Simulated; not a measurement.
Voigt–Reuss–Hill shear modulus (GPa) of solids drawn from the class of intermetallic compounds, at two levels: PBEsol (PAW), and r²SCAN (PAW).

```json
[
 {"solid": "CsCl-type PdIn", "PBEsol": "33.8", "r²SCAN": "33.9", "shift (%)": "+0.3"},
 {"solid": "L1₂ (Cu3Au-type) Pt₃Ti", "PBEsol": "126", "r²SCAN": "120", "shift (%)": "-4.8"},
 {"solid": "CsCl-type RuAl", "PBEsol": "115", "r²SCAN": "118", "shift (%)": "+2.6"},
 {"solid": "fluorite PtAl₂", "PBEsol": "41.6", "r²SCAN": "44.4", "shift (%)": "+6.7"},
 {"solid": "L1₂ (Cu3Au-type) Al₃Sc", "PBEsol": "75.7", "r²SCAN": "80.3", "shift (%)": "+6.1"},
 {"solid": "fluorite AuAl₂", "PBEsol": "41.1", "r²SCAN": "44.6", "shift (%)": "+8.5"},
 {"solid": "CsCl-type CuZn", "PBEsol": "40.2", "r²SCAN": "41.6", "shift (%)": "+3.5"},
 {"solid": "L1₀ (CuAu-type) CuAu", "PBEsol": "38.2", "r²SCAN": "28.7", "shift (%)": "-25"},
 {"solid": "L1₀ (CuAu-type) TiAl", "PBEsol": "71.8", "r²SCAN": "78.0", "shift (%)": "+8.6"}
]
```

The shifts run from -25 % to +8.6 %, with a median of +3.5 %.

Over all 9 rows r²SCAN is the larger in 7.

The program's runs of these crystals have no spin polarisation. A magnetic state wasn't tried for CsCl-type PdIn, L1₂ (Cu3Au-type) Pt3Ti, fluorite PtAl2, L1₂ (Cu3Au-type) Al3Sc, L1₀ (CuAu-type) TiAl with meta-GGA or hybrid levels, which favour moments.

Spin–orbit coupling is left out, also for the solids with elements from indium on (CsCl-type PdIn, L1₂ (Cu3Au-type) Pt3Ti, fluorite PtAl2, fluorite AuAl2, L1₀ (CuAu-type) CuAu); its size isn't shown.

Each level is taken at its own relaxed cell. The program's density-functional and Hartree–Fock values are scalar-relativistic unless marked +SOC, with PAW data made under PBE.
